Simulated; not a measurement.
# Input and output of a self-consistent single point for Ni (Fm-3m, 1 atom in the cell) (unnamed code)

Method of the run: PBE (plane waves, PAW; the unnamed code).

Input as run:

Unnamed-code input:
```yaml
# Ni
crystal:
  lattice:
    - [0.000000, 1.754720, 1.754720]
    - [1.754720, 0.000000, 1.754720]
    - [1.754720, 1.754720, 0.000000]
  atoms:
    - { symbol: Ni, position_ang: [0.000000, 0.000000, 0.000000], spin: 1.0 }
basis:
  ecutwfc: 420.0 eV
kpoints:
  mp_grid:
    grid: [16, 16, 16]
hamiltonian:
  xc: pbe
  pseudopotentials:
    kind: paw
magnetization:
  spin_polarized: true
scf:
  occupations:
    method: gaussian
    width: 0.1 eV
output:
  forces: true
  eigenvalues: true
  stress: true
```

Output (repeated stretches shortened):

```
WARN dft: RAYON_NUM_THREADS=1 ignored (pool sized by the plan → 1); use --threads N
Pseudopotentials: kind: paw
Pseudopotential: Ni, paw, valence charge 18
Crystal: 1 atoms, lattice volume = 10.806 Å³
Basis set: ecut = 420 eV, 181 PW (Γ), exchange–correlation on 36×36×36 points (8 copies of the dense FFT grid, shifted against one another)
Bands: 14, of which v1, the nominal top of the filled ones, is band 9 counted from 1 (8 counted from 0)
Symmetry: 48 space group operations
Space group: Fm-3m (ITA 225), of the structure as read, at distance tolerance 2.2e-5 Å
Magnetic group: BNS 225.116 (UNI 1618), of the structure as read, at distance tolerance 2.2e-5 Å
k-points: 145 of 4096
Initial density: superposition of atomic densities (chi_scale 0.1, normalization cell)
Starting moments: Σ|m| = 1 μB on 1 of 1 site
Initial wavefunctions: pseudopotential atomic-orbital guess
Eigensolver: davidson
Functional: x = pbe(κ = 0.804, μ = 0.2195149727645171), c = pbe(β = 0.06672455060314922)
SCF iter   1: F=—  HF=-5839.012493 eV  |F-HF|=—  |Δ(HF+E_count)|=         —  Δρ=6.26e-2 (↑4.31e-2 ↓6.26e-2)  dr2=7.15e-1  dr2_m=1.48e-2  M=0.873 μB ∫|m|=0.934 μB  β_m=0.30  ethr=3.10e-3  ⟨swp⟩=5.3  Hψ=21389  notcnv=0
Mixer restart at iter 1: flushing history
all-band conjugate gradients solve this SCF's bands
preconditioner: auto → none
SCF iter   2: F=—  HF=-5838.860988 eV  |F-HF|=—  |Δ(HF+E_count)|=   1.52e-1  Δρ=4.44e-2 (↑3.46e-2 ↓4.44e-2)  dr2=2.96e-1  dr2_m=9.97e-3  M=0.796 μB ∫|m|=0.858 μB  β_m=0.24  ethr=3.10e-3  ⟨swp⟩=2.7  Hψ=8631  notcnv=0  defer=147
SCF iter   3: F=—  HF=-5839.027871 eV  |F-HF|=—  |Δ(HF+E_count)|=   1.67e-1  Δρ=1.94e-2 (↑1.22e-2 ↓1.94e-2)  dr2=2.82e-2  dr2_m=6.73e-3  M=0.800 μB ∫|m|=0.867 μB  β_m=0.52  ethr=1.64e-3  ⟨swp⟩=2.5  Hψ=6897  notcnv=0  defer=148
SCF iter   4: F=—  HF=-5839.569216 eV  |F-HF|=—  |Δ(HF+E_count)|=   5.41e-1  Δρ=3.53e-2 (↑7.34e-3 ↓3.53e-2)  dr2=7.46e-2  dr2_m=3.32e-2  M=0.676 μB ∫|m|=0.760 μB  β_m=0.62  ethr=1.57e-4  ⟨swp⟩=2.3  Hψ=7537  notcnv=0  defer=152
SCF iter   5: F=—  HF=-5839.667281 eV  |F-HF|=—  |Δ(HF+E_count)|=   9.81e-2  Δρ=3.10e-2 (↑6.10e-3 ↓3.10e-2)  dr2=6.85e-2  dr2_m=2.17e-2  M=0.629 μB ∫|m|=0.717 μB  β_m=0.25  ethr=1.57e-4  ⟨swp⟩=2.1  Hψ=6470  notcnv=0  defer=156
SCF iter   6: F=—  HF=-5839.607238 eV  |F-HF|=—  |Δ(HF+E_count)|=   6.00e-2  Δρ=5.08e-3 (↑2.61e-3 ↓5.08e-3)  dr2=4.77e-4  dr2_m=8.03e-4  M=0.665 μB ∫|m|=0.747 μB  β_m=0.72  ethr=1.57e-4  ⟨swp⟩=2.0  Hψ=5617  notcnv=0  defer=127
SCF iter   7: F=—  HF=-5839.724990 eV  |F-HF|=—  |Δ(HF+E_count)|=   1.18e-1  Δρ=8.14e-3 (↑8.14e-3 ↓7.82e-3)  dr2=7.71e-6  dr2_m=6.31e-3  M=0.597 μB ∫|m|=0.686 μB  β_m=0.72  ethr=2.65e-6  ⟨swp⟩=2.7  Hψ=9296  notcnv=0  defer=161
SCF iter   8: F=—  HF=-5839.724471 eV  |F-HF|=—  |Δ(HF+E_count)|=   5.19e-4  Δρ=1.73e-3 (↑1.73e-3 ↓6.87e-4)  dr2=3.59e-4  dr2_m=3.08e-5  M=0.601 μB ∫|m|=0.691 μB  β_m=0.83  ethr=4.28e-8  ⟨swp⟩=2.4  Hψ=8119  notcnv=0  defer=161
SCF iter   9: F=—  HF=-5839.724546 eV  |F-HF|=—  |Δ(HF+E_count)|=   7.52e-5  Δρ=2.31e-4 (↑1.86e-4 ↓2.31e-4)  dr2=1.10e-5  dr2_m=5.58e-8  M=0.600 μB ∫|m|=0.691 μB  β_m=0.91  ethr=4.28e-8  ⟨swp⟩=2.0  Hψ=6802  notcnv=0  defer=161
SCF iter  10: F=—  HF=-5839.724548 eV  |F-HF|=—  |Δ(HF+E_count)|=   1.52e-6  Δρ=5.72e-5 (↑8.25e-6 ↓5.72e-5)  dr2=2.36e-7  dr2_m=7.31e-8  M=0.600 μB ∫|m|=0.691 μB  β_m=0.96  ethr=4.28e-8  ⟨swp⟩=2.2  Hψ=5181  notcnv=0  defer=161
SCF iter  11: F=—  HF=-5839.724548 eV  |F-HF|=—  |Δ(HF+E_count)|=   3.26e-8  Δρ=7.45e-6 (↑2.18e-6 ↓7.45e-6)  dr2=1.99e-9  dr2_m=2.24e-9  M=0.600 μB ∫|m|=0.691 μB  β_m=0.98  ethr=1.31e-9  ⟨swp⟩=2.3  Hψ=5670  notcnv=0  defer=161
SCF iter  12: F=-5839.724548 eV  HF=-5839.724548 eV  |F-HF|=1.18e-11  |Δ(HF+E_count)|=  9.64e-11  Δρ=5.32e-7 (↑9.14e-8 ↓5.32e-7)  dr2=1.78e-11  dr2_m=8.11e-12  M=0.600 μB ∫|m|=0.691 μB  ethr=1.11e-11  ⟨swp⟩=3.9  Hψ=14023  notcnv=0
SCF 1 converged in 12 iterations: F = -5839.724548 eV  dr2 = 1.78e-11
SCF converged after 12 iterations
Magnetization: 0.6004 μB (9.3002 up, 8.6998 down)
Absolute magnetization: 0.6918 μB (∫|ρ↑−ρ↓|, with the PAW one-centre terms)
Spin contamination: 0.0065 ħ² per cell (⟨S²⟩ above its minimum at these occupations)
Per-site moments (μB) at R_I (Å): [(0.6388384049603821, 1.0236388891440185)]
Free energy (F): -5839.724548 eV
Harris-Foulkes:  -5839.724548 eV  (|F-HF|=1.18e-11)
Internal energy: -5839.716303 eV  (E = F + TS)
E sigma→0 (E₀):  -5839.720425 eV
Entropy (-TS):   -0.008244 eV (-8.244 meV/atom)
Fermi energy:    18.351112 eV
--- Per-component energies (eV) ---
  E_band       = -281.645154
  E_kinetic    = 282.280918
  E_local      = -3425.898588  (includes V_loc(G=0)·N_el)
  E_nonlocal   = 635.517057
  E_hartree    = 1430.447306
  E_xc         = -84.870285
  E_vxc        = -109.445233  (∫ρ·V_xc dr)
  E_paw        = -1629.612192  (= ΣΔE_a)
  E_vpaw       = -524.994154  (= ΣTr[D̂ρ^β])
  E_aug_tail   = 0.000556  (compensation charges beyond the density's cutoff)
  E_ewald      = -3047.581075
  E_smearing   = -0.008244  (= −TS)
  E_closure    = 0.000000  (closes the sum)
  Σ components = -5839.724548   (vs F -5839.724548, Δ=0.00e0)
--- Forces (eV/Å), atoms counted from 1 ---
  atom   1  Ni    -0.00000000    -0.00000000     0.00000000
  max |Σ_I F_I| component: 6.98e-32 eV/Å
--- Stress (GPa, compression-positive) ---
        1.339575      -0.000000       0.000000
       -0.000000       1.339575       0.000000
        0.000000      -0.000000       1.339575
  P = ⅓ Tr σ = 1.3396 GPa (13.396 kbar)
  The stress holds the Pulay correction. Without it, at fixed plane waves, as pw.x and ABINIT print it: P = 1.2809 GPa
--- Band table (eV; the first three rows and the last of 290) ---
  k-point 0 ↑: bands = ["-85.3205", "-45.5752", "-45.5752", "-45.5752", "9.1687", "15.8812", "15.8812", "15.8812", "17.0857", "17.0857", "41.8854", "45.9118", "45.9118", "45.9118"]
  k-point 1 ↑: bands = ["-85.3192", "-45.5838", "-45.5765", "-45.5765", "9.3225", "15.8408", "15.9159", "15.9159", "17.0708", "17.0708", "41.3797", "44.0721", "45.5077", "45.5077"]
  k-point 2 ↑: bands = ["-85.3154", "-45.6083", "-45.5800", "-45.5800", "9.7751", "15.7345", "16.0038", "16.0038", "17.0423", "17.0423", "39.0517", "42.9632", "44.8068", "44.8068"]
  k-point 144 ↓: bands = ["-84.4676", "-44.9404", "-44.9404", "-44.8756", "14.8730", "15.8072", "15.8072", "17.5527", "18.7354", "26.2203", "26.2203", "28.4527", "29.5391", "48.5675"]
```

The run converged in 12 iterations.

The starting cell has typed, rounded lattice constants, without a prior relaxation at this level. Its lattice was rescaled by up to half a per cent. With one magnetic atom in the cell only a parallel order is possible. The unnamed code's pressure includes its estimate of the finite-basis (Pulay) stress.
